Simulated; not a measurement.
```yaml
crystal:
  lattice:
    - [3.88221, 0.00000, 0.00000]
    - [0.00000, 3.88221, 0.00000]
    - [0.00000, 0.00000, 31.93863]
  atoms:
    - { symbol: Ca, position: [0.00000, 0.00000, 0.00684] }
    - { symbol: O, position: [0.50000, 0.50000, 0.99779] }
    - { symbol: Ti, position: [0.50000, 0.50000, 0.06118] }
    - { symbol: O, position: [0.50000, 0.00000, 0.05835] }
    - { symbol: O, position: [0.00000, 0.50000, 0.05835] }
    - { symbol: Ca, position: [0.00000, 0.00000, 0.12570] }
    - { symbol: O, position: [0.50000, 0.50000, 0.12076] }
    - { symbol: Ti, position: [0.50000, 0.50000, 0.18283] }
    - { symbol: O, position: [0.50000, 0.00000, 0.18177] }
    - { symbol: O, position: [0.00000, 0.50000, 0.18177] }
    - { symbol: Ca, position: [0.00000, 0.00000, 0.24348] }
    - { symbol: O, position: [0.50000, 0.50000, 0.24348] }
    - { symbol: Ti, position: [0.50000, 0.50000, 0.30414] }
    - { symbol: O, position: [0.50000, 0.00000, 0.30519] }
    - { symbol: O, position: [0.00000, 0.50000, 0.30519] }
    - { symbol: Ca, position: [0.00000, 0.00000, 0.36126] }
    - { symbol: O, position: [0.50000, 0.50000, 0.36620] }
    - { symbol: Ti, position: [0.50000, 0.50000, 0.42578] }
    - { symbol: O, position: [0.50000, 0.00000, 0.42861] }
    - { symbol: O, position: [0.00000, 0.50000, 0.42861] }
    - { symbol: Ca, position: [0.00000, 0.00000, 0.48013] }
    - { symbol: O, position: [0.50000, 0.50000, 0.48917] }
    - { symbol: Ta, position: [0.50000, 0.50000, 0.55200] }
    - { symbol: O, position: [0.50000, 0.00000, 0.54888] }
    - { symbol: O, position: [0.00000, 0.50000, 0.54888] }
    - { symbol: K, position: [0.00000, 0.00000, 0.61568] }
    - { symbol: O, position: [0.50000, 0.50000, 0.61482] }
    - { symbol: Ta, position: [0.50000, 0.50000, 0.67993] }
    - { symbol: O, position: [0.50000, 0.00000, 0.67908] }
    - { symbol: O, position: [0.00000, 0.50000, 0.67908] }
    - { symbol: K, position: [0.00000, 0.00000, 0.74348] }
    - { symbol: O, position: [0.50000, 0.50000, 0.74348] }
    - { symbol: Ta, position: [0.50000, 0.50000, 0.80704] }
    - { symbol: O, position: [0.50000, 0.00000, 0.80789] }
    - { symbol: O, position: [0.00000, 0.50000, 0.80789] }
    - { symbol: K, position: [0.00000, 0.00000, 0.87129] }
    - { symbol: O, position: [0.50000, 0.50000, 0.87214] }
    - { symbol: Ta, position: [0.50000, 0.50000, 0.93496] }
    - { symbol: O, position: [0.50000, 0.00000, 0.93808] }
    - { symbol: O, position: [0.00000, 0.50000, 0.93808] }
```

These are PBE (plane waves to 420 eV, PAW) values and carry that method's errors. No spin–orbit coupling; the runs are not spin-polarised. Its k-point mesh 10×10×1, Fermi–Dirac width 0.05 eV.

### Question
This cell holds two materials in layers. Name them, and give its gap.

### Answer
A (001) superlattice of 4 unit cells of CaTiO3 and 4 of KTaO3 (both in the cubic perovskite type), in-plane lattice that of CaTiO3; the first cation plane of KTaO3 is replaced by that of CaTiO3, so both interfaces are alike; the cell holds Ca5O24Ti4Ta4K3 (CaTiO3 held in this type, which need not be the stable form; untilted and non-polar, as the cell's symmetry holds it, where a distortion can lie lower).
- strain of bulk KTaO3 held on this lattice, in plane and along the normal: -3.54 %, then +1.40 %
- PBE gap of the superlattice by band count: none or nearly none, so that it is metallic at this level
- band offsets: not given, since the middle of a layer isn't like its bulk (the averaged potential bends, or planes rumple or pair)
